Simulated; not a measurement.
Consider Cu₃N (space group Pm-3m, No. 221; a = 3.827 Å). Axes: x, y, z lie along the cube axes.

The values are results of an electronic-structure code, PBE, PAW, cutoff 420 eV, scalar-relativistic without spin-orbit coupling, not measurements.

For the base:

The shortest interatomic distance comes out as 1.913 Å. The pressure comes out as 0.00 GPa.

Perturbation: the cell is compressed by 1.80 % along z with no lateral relaxation, atoms relaxed at fixed cell.

Question: Predict the new energy relative to the base.

Answer: The energy grows by 3.6 meV/atom.

Question: What happens to the pressure?

Answer: The pressure (mean of the normal stresses, compression positive) goes from zero to 2.28 GPa.

The compressed cell carries an imposed strain; the base is relaxed. Stability against distortions was not tested. The final runs are not spin-polarised.
